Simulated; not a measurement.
**A computed series for BP: alloy series**

Base system: BP in the zinc blende structure (space group F-43m, No. 216).

```
BP
1.0
    0.00000     2.27424     2.27424
    2.27424     0.00000     2.27424
    2.27424     2.27424     0.00000
P B
1 1
Direct
  0.75000   0.75000   0.75000
  0.00000   0.00000   0.00000
```

The other end (x = 1) is AlP in the zinc blende structure (space group F-43m, No. 216): 20.89 Å³/atom, gap 1.63 eV.

Al replaces a fraction x of B; each row is one arrangement (x, atoms in the cell, starting space group or random), fully relaxed.

Levels (PAW): PBE (420 eV, no spin-orbit coupling); r2SCAN (500 eV, no SOC).

The base cell above is that of PBE; each level relaxes its own structures.

```tsv
case	mixing energy, PBE	mixing energy, r2SCAN
x(Al) = 0.25, 8 atoms, Amm2	+0.262 eV/atom	___
x(Al) = 0.25, 8 atoms, I-42m	+196 meV/atom	+0.209 eV/atom
x(Al) = 0.25, 8 atoms, P-43m	+0.258 eV/atom	+0.272 eV/atom
x(Al) = 0.5, 4 atoms, R3m	+0.302 eV/atom	+0.317 eV/atom
x(Al) = 0.75, 8 atoms, I-42m	+114 meV/atom	___
```

Task: Some entries are withheld; estimate them.

Result: 
- x(Al) = 0.25, 8 atoms, Amm2, mixing energy, r2SCAN: +0.275 eV/atom
- x(Al) = 0.75, 8 atoms, I-42m, mixing energy, r2SCAN: +125 meV/atom

PBE lies below r2SCAN in every row, by 11 meV/atom to 15 meV/atom. They put the cases in the same order.

Each cell is one ordered arrangement of few atoms, which overstates ordering effects compared with a random alloy. Whether these cells are dynamically stable was not tested.
